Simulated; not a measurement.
Cell and atoms of amorphous Ge-Sb-Te (Ge₇Sb₁₄Te₂₈): The frame is taken from the quench, at a set temperature of 300 K (mean kinetic temperature of the stretch 324 K), run with the CHGNet potential and a short-range wall. The volume is set by the preparation, not predicted. It is a model cell: composition and starting density were chosen by hand, and all elements were melted together. Levels lie close to the Fermi energy in this frame, and no moments were tried. The stretch lasted under a few ps.

```yaml
crystal:
  lattice:
    - [11.77155, 0.00000, 0.00000]
    - [0.00000, 11.77155, 0.00000]
    - [0.00000, 0.00000, 11.77155]
  atoms:
    - { symbol: Ge, position: [0.31926, 0.97627, 0.87501] }
    - { symbol: Ge, position: [0.62410, 0.51531, 0.68066] }
    - { symbol: Ge, position: [0.49667, 0.85416, 0.34655] }
    - { symbol: Ge, position: [0.81706, 0.88800, 0.67818] }
    - { symbol: Ge, position: [0.97069, 0.95351, 0.96463] }
    - { symbol: Ge, position: [0.96768, 0.13836, 0.58837] }
    - { symbol: Ge, position: [0.36583, 0.11419, 0.48690] }
    - { symbol: Sb, position: [0.11560, 0.70030, 0.29939] }
    - { symbol: Sb, position: [0.80793, 0.13082, 0.36285] }
    - { symbol: Sb, position: [0.15960, 0.40065, 0.43440] }
    - { symbol: Sb, position: [0.36347, 0.39694, 0.90493] }
    - { symbol: Sb, position: [0.22687, 0.84717, 0.58331] }
    - { symbol: Sb, position: [0.57661, 0.20244, 0.72407] }
    - { symbol: Sb, position: [0.16889, 0.69752, 0.00698] }
    - { symbol: Sb, position: [0.90643, 0.30744, 0.04810] }
    - { symbol: Sb, position: [0.88762, 0.66834, 0.01737] }
    - { symbol: Sb, position: [0.59135, 0.92434, 0.09101] }
    - { symbol: Sb, position: [0.53547, 0.22818, 0.19469] }
    - { symbol: Sb, position: [0.93622, 0.44661, 0.67213] }
    - { symbol: Sb, position: [0.60276, 0.56293, 0.35229] }
    - { symbol: Sb, position: [0.33181, 0.57422, 0.63226] }
    - { symbol: Te, position: [0.69977, 0.80396, 0.90176] }
    - { symbol: Te, position: [0.74522, 0.48007, 0.15479] }
    - { symbol: Te, position: [0.97095, 0.56371, 0.41230] }
    - { symbol: Te, position: [0.42650, 0.64484, 0.82649] }
    - { symbol: Te, position: [0.39576, 0.16143, 0.98613] }
    - { symbol: Te, position: [0.13888, 0.48121, 0.78714] }
    - { symbol: Te, position: [0.74538, 0.11053, 0.10143] }
    - { symbol: Te, position: [0.58476, 0.03828, 0.42255] }
    - { symbol: Te, position: [0.94268, 0.87633, 0.16458] }
    - { symbol: Te, position: [0.46224, 0.37356, 0.57652] }
    - { symbol: Te, position: [0.81527, 0.11354, 0.75160] }
    - { symbol: Te, position: [0.62860, 0.36886, 0.87855] }
    - { symbol: Te, position: [0.45201, 0.98335, 0.67993] }
    - { symbol: Te, position: [0.45576, 0.45743, 0.15304] }
    - { symbol: Te, position: [0.32533, 0.57708, 0.34223] }
    - { symbol: Te, position: [0.19666, 0.21412, 0.62183] }
    - { symbol: Te, position: [0.57284, 0.69812, 0.55194] }
    - { symbol: Te, position: [0.82488, 0.65737, 0.71981] }
    - { symbol: Te, position: [0.05955, 0.16835, 0.91051] }
    - { symbol: Te, position: [0.78986, 0.34181, 0.49575] }
    - { symbol: Te, position: [0.36101, 0.82896, 0.07695] }
    - { symbol: Te, position: [0.25527, 0.93896, 0.35886] }
    - { symbol: Te, position: [0.31433, 0.24098, 0.30049] }
    - { symbol: Te, position: [0.70964, 0.77824, 0.30939] }
    - { symbol: Te, position: [0.12554, 0.83489, 0.80901] }
    - { symbol: Te, position: [0.02749, 0.22532, 0.31840] }
    - { symbol: Te, position: [0.97206, 0.91593, 0.50427] }
    - { symbol: Te, position: [0.08560, 0.49951, 0.10169] }
```

All values below come from PBE, scalar-relativistic without spin-orbit coupling, PAW (unnamed code default set, large-core Te) (plane waves to 420 eV). Sampling: one k-point at (1/4, 1/4, 1/4); Fermi-Dirac width 0.05 eV; no spin polarisation. One k-point is coarse where levels lie close to the Fermi energy, as here: forces can move by some tenths of an eV/Å on a denser mesh.

Question: What static pressure (without the ions' kinetic part) does the frame have on this sampling and cutoff?

Answer: 2.06 GPa

Question: Predict the force on each atom.

Answer: 
```
atom     Fx     Fy     Fz
----  -----  -----  -----
Ge1   -0.40  -0.56  -0.06
Ge2    0.08  -0.22   0.51
Ge3   -0.60  -0.72  -0.20
Ge4   -0.22   0.32  -0.29
Ge5   -0.20   0.72  -1.74
Ge6    0.25   0.26  -1.18
Ge7   -0.47  -0.05  -0.28
Sb8    0.54   0.69  -0.75
Sb9    0.22   0.05   0.16
Sb10   0.00  -0.45   0.37
Sb11   0.55   0.32   0.22
Sb12   0.21  -0.14  -0.04
Sb13   0.34  -0.36  -0.43
Sb14  -0.13   0.13  -0.75
Sb15   0.47   0.03   0.07
Sb16  -0.31   0.22   0.29
Sb17   0.24  -0.78   0.12
Sb18   0.36   0.04  -0.06
Sb19  -0.05  -0.12  -0.01
Sb20   0.48  -0.38   0.03
Sb21  -0.96   0.45  -1.10
Te22  -0.35   0.31   0.71
Te23   0.42   0.36  -0.49
Te24  -0.99  -0.20   0.50
Te25   0.78   0.02   0.90
Te26   0.16   0.05   0.57
Te27   0.39   0.22   0.39
Te28   0.56   0.37  -0.08
Te29   0.05   0.88   0.31
Te30  -0.02  -1.05   1.17
Te31  -0.08  -0.49  -0.32
Te32  -0.39  -0.06   0.83
Te33   0.24   0.37   0.74
Te34  -0.73  -0.97   0.24
Te35  -0.18   0.42  -0.55
Te36   0.21   0.21  -0.35
Te37  -0.19  -0.24   0.25
Te38  -0.62   0.99  -0.14
Te39   0.51  -0.69   0.06
Te40   0.26   0.04   0.42
Te41  -0.72   0.08  -0.21
Te42   0.33   0.46   0.19
Te43  -0.06   0.44   0.31
Te44  -0.72  -0.19  -0.20
Te45   0.51  -0.21  -0.43
Te46  -0.30   0.71  -0.12
Te47   0.45  -0.06  -0.65
Te48   0.31  -0.22   0.25
Te49  -0.22  -0.97   0.84
```
(forces in eV/Å)
